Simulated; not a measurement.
The reference is BaTiO3 (space group R3m, No. 160; a = 5.635 Å, c = 6.926 Å (hexagonal axes)).

One thing is altered: a hydrostatic pressure of 10 GPa.

Levels (PAW, earlier PAW set): PBEsol (420 eV, scalar-relativistic without spin-orbit coupling); HSE06 (420 eV, no SOC); PBEsol+SOC (420 eV, noncollinear with spin-orbit coupling).

At the geometry relaxed with PBEsol, these levels gave the following band gaps, in shuffled order: (a) 1.92 eV, (b) 1.86 eV, (c) 3.40 eV.

Q: Match each gap to its level.

A: (a) PBEsol; (b) PBEsol+SOC; (c) HSE06.

Single points use the geometry relaxed with PBEsol. HSE06 was sampled on its mesh, a few special points and the semilocal edge points, so its gap is an upper bound. Differences between runs with and without spin-orbit coupling are approximate. Load acts through the strain it causes; cell and atoms are relaxed under it. At 10 GPa the polar distortion of the R3m cell has almost vanished, so these are in effect gaps of the cubic perovskite. No phonon test of stability was made. No other phases were tried under pressure. The runs without spin-orbit coupling are not spin-polarised. This is not the structure that BaTiO3 has at room temperature and ambient pressure.
